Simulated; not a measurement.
Cost and result by functional for the adsorption energy of Br on the 1x1 (0001) surface of hexagonal WC (cut with top plane W), one in a 2x2 cell, started at the site 'bridge W-W (span 2.9 Å)', in the program (plane waves, PAW). Single points on the PBE structure, on one kind of machine; costs are rough ratios of the slab run's core time (references not counted) to the cheapest single point. r2SCAN's cost holds its higher cutoff (500 against 420 eV). The yardstick is r2SCAN, the highest level run here, not a measurement.

Set-up: 29 atoms, 8.4 Å thick at the start under the adsorbate (thin: gaps and levels are the slab's own); mesh 6x6x1; 0.1 eV smearing; dipole correction on; 12 atoms held, the rest relaxed; held to the start's symmetry, so lower structures may exist; no spin, no spin-orbit, no U, no dispersion correction. At the end it is bonded to 3 W. In PBE it is, or lies within 0.03 eV of, the lowest of the starts that converged. These notes are the PBE run's. Adsorption energies are against ½ Br2(g). A negative adsorption energy means that the adsorbate is more stable on the surface than in its reference.

```csv
functional,relative cost,adsorption energy (eV),less r2SCAN (eV)
RPBE,1,-2.27,0.63
r2SCAN,2,-2.90,0.00
PBE (the relaxed run's value),–,-2.57,0.33
```

Of the other levels, PBE lies closest to r2SCAN (0.33 eV) and RPBE furthest (0.63 eV). Differences are of unrounded values. Closeness to the yardstick is no proof of accuracy.

The program is a first-principles code.
